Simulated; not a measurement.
# How far PBE and r2SCAN part for LiF, pressure 2.1 GPa

Consider LiF in the rock salt structure (space group Fm-3m, No. 225; a = 4.0679 Å).

(Cell as relaxed with PBE.)

Levels (PAW): PBE (420 eV, no spin-orbit coupling); r2SCAN (500 eV, spin-orbit coupling left out).

Each level relaxes its own structure.

```json
[
 {"base": "volume per atom", "PBE": "8.41 Å³", "r2SCAN": "7.94 Å³"},
 {"base": "lattice parameter a", "PBE": "4.068 Å", "r2SCAN": "3.990 Å"},
 {"base": "band gap", "PBE": "8.83 eV", "r2SCAN": "10.33 eV"}
]
```

Perturbation: cell and atoms relaxed at a pressure of 2.1 GPa.

```json
[
 {"quantity": "gap character", "PBE": "direct at Γ", "r2SCAN": "___"},
 {"quantity": "band gap", "PBE": "9.08 eV", "r2SCAN": "___"}
]
```

Question: Given the PBE results, estimate those of r2SCAN.

Answer: 
- gap character, r2SCAN: direct at Γ
- band gap, r2SCAN: 10.58 eV

PBE's band gap lies 1.50 eV below r2SCAN's; the two agree on the gap character. Neither level is exact; r2SCAN is the comparison here, not a measurement.

Load acts through the strain it causes; cell and atoms are relaxed under it. Whether these cells are dynamically stable was not tested.
